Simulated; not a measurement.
The parent structure is ZrSiO₄ (space group I4_1/amd, No. 141; a = 6.6238 Å, c = 5.9886 Å).

Method: r2SCAN (plane waves to 500 eV, PAW, no spin-orbit coupling).

It is then changed as follows: cell and atoms relaxed at a pressure of 15 GPa.

Problem. Estimate the effect on the mean gap deformation potential ΔEg/Δln V.

Solution. The mean gap deformation potential ΔEg/Δln V is -6.3 eV.

Problem. Estimate the effect on the valence-band top at Γ.

Solution. The valence-band top at Γ (three highest levels, from the VBM) is 0.00, -0.52, -0.52 eV.

Load acts through the strain it causes; cell and atoms are relaxed under it. No phonon test of stability was made. No other phases were tried under pressure.

The program is a quantum-chemistry and plane-wave code.
